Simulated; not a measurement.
Surface energy of the (11-22) surface of hcp Lu in its 1x1 cell, outermost plane spacing 1.48 Å in the ideal cut, worked from total energies, which count from the potentials' own zero.

Calculation: PBE (plane waves to 420 eV, PAW).

Set-up: 16 atoms, 10.3 Å thick at the start (thin: gaps and levels are the slab's own); mesh 6x6x1; 0.1 eV smearing; dipole correction on; all atoms relaxed; held to the start's symmetry, so lower structures may exist; no spin, no spin-orbit, no U.

```json
[
 {"quantity": "slab, Lu16", "value": "-235712.8833 eV"},
 {"quantity": "bulk cell, Lu2, on the slab's in-plane mesh", "value": "-29464.8530 eV"},
 {"quantity": "area of one face", "value": "39.434 Å²"}
]
```

Q: What surface energy follows, as the mean over the slab's two faces?

A: the slab holds N = 8 bulk cells, so E(slab) − N·E(bulk) = 5.941 eV. Divided by 2A = 78.87 Å² this is 75.3 meV/Å², and with 1 eV/Å² = 16.02 J/m², γ = 1.21 J/m².
